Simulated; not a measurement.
For HgI2 (P4₂/nmc, No. 137, 24 atoms in the cell; start mp-568742), PBE-D3(BJ) (PAW) gives:

```
Quantity                           Value
------------------------------  --------
equilibrium lattice constant a   8.846 Å
lattice parameter c             12.283 Å
```

What does r²SCAN+rVV10 (plane waves, PAW) give for the same quantities?


- lattice constant a: 8.837 Å (drops by 0.1 %)
- lattice parameter c: 12.381 Å (increases by 0.8 %)

Changes are worked out from the printed values.

Unless a cell is named, each level is at its own relaxed cell (PBE-D3(BJ) 40.05, r²SCAN+rVV10 40.28 Å³/atom).

Levels without +SOC leave out spin–orbit coupling, which shifts energies and cells of such heavy elements.

Caveats: the relaxation could not lower the start's symmetry, so the cell can be a saddle point above a distorted one (PBE-D3(BJ), r²SCAN+rVV10). The program's density-functional and Hartree–Fock values are scalar-relativistic unless marked +SOC, with PAW data made under PBE.

A start named mp-… is a Materials Project structure, which need not be a measured phase.
